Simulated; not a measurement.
**TiC, response to strain**

The parent structure is TiC in the rock salt structure (space group Fm-3m, No. 225; a = 4.328 Å; relaxed with 0.1 eV smearing).

Strains are applied to the cell and any free atomic positions relax. Isotropic strains are given as the change in lattice constant.

Calculations: r2SCAN/PAW, no SOC.

Candidates:
(a) isotropic strain +0.50 %
(b) isotropic strain +1.00 %
(c) isotropic strain +2.00 %
(d) isotropic strain +3.00 %

Notes on the quantities. energy relative to the base: free energy F.

Q: About how far does each lie above the unstrained base in energy, in meV/atom? List them lowest first.

A: (a) isotropic strain +0.50 % (+1.8 meV/atom), (b) isotropic strain +1.00 % (+7.2 meV/atom), (c) isotropic strain +2.00 % (+28 meV/atom), (d) isotropic strain +3.00 % (+62 meV/atom)

No phonon test of stability was made. All final runs are without spin polarisation.
